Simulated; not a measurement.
Structures of equal composition on the (111) surface of fcc Cu: a layer of Ti in place of the second plane; a layer of Ti in place of the third plane. The slabs share one bottom face, and each structure is named by its start. These are constructed structures in small cells; real faces may alloy, dewet or reconstruct in larger ones, and not all known structures of the face are among them. Slabs of about 11 Å, Fermi-Dirac smearing of 0.1 eV. Bottom of the slabs: a bare face, its two planes held. Relaxed from the named starts with such symmetry as they have, on meshes of like density; energies extrapolated to zero smearing; spin only where a row says so; no spin-orbit coupling, no U. Brackets mark spin-polarised runs, whose order is one that fits the cell.

Computed with PBE (plane waves to 420 eV, PAW).

Q: Put the candidates in order of energy per 1x1 cell, lowest first, for PBE.

A: a layer of Ti in place of the third plane (0.000 eV), a layer of Ti in place of the second plane (0.046 eV)
